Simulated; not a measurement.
ZnSe (P6_3mc): band-edge transport data

Here is the system:

```
CELL_PARAMETERS angstrom
      3.97607     0.00000     0.00000
     -1.98803     3.44338     0.00000
      0.00000     0.00000     6.53303
ATOMIC_POSITIONS crystal
  Zn 0.33333 0.66667 0.00049
  Zn 0.66667 0.33333 0.50049
  Se 0.33333 0.66667 0.37451
  Se 0.66667 0.33333 0.87451
```

The numbers are results of PBEsol with spin-orbit coupling, rigid bands (plane waves, PAW), not measurements. Cell: cell and atoms relaxed with PBEsol.

| Item | Result |
|---|---|
| band gap | 1.16 eV |
| electron conductivity mass (300 K, dilute) | 0.108 (x), 0.108 (y), 0.096 (z) mₑ |
| hole conductivity mass (300 K, dilute) | 0.65 (x), 0.65 (y), 1.22 (z) mₑ |
| effective density of states N_c (300 K) | 7.9e17 cm⁻³ |
| effective density of states N_v (300 K) | 1.5e19 cm⁻³ |
| density-of-states mass, electrons | 0.099 mₑ |
| density-of-states mass, holes | 0.70 mₑ |
| Seebeck coefficient, n-type 1e19 cm⁻³, 300 K | -66 μV/K |
| Seebeck coefficient, p-type 1e19 cm⁻³, 300 K | 285 μV/K |
| best p-type power factor at 300 K for τ = 10 fs (best axis; densities from 1e16 to 1e21 cm⁻³ tried, whether or not they can be reached) | 5.5 μW/(cm·K²) at 1e20 cm⁻³ |

Rigid bands; masses and Seebeck coefficients take one relaxation time τ for all states and one kind of carrier; polarons and phonon drag are left out.

ZnSe (P6_3mc) is not the form stable at room temperature and pressure; it is a metastable, high-pressure, high- or low-temperature or hypothetical form.
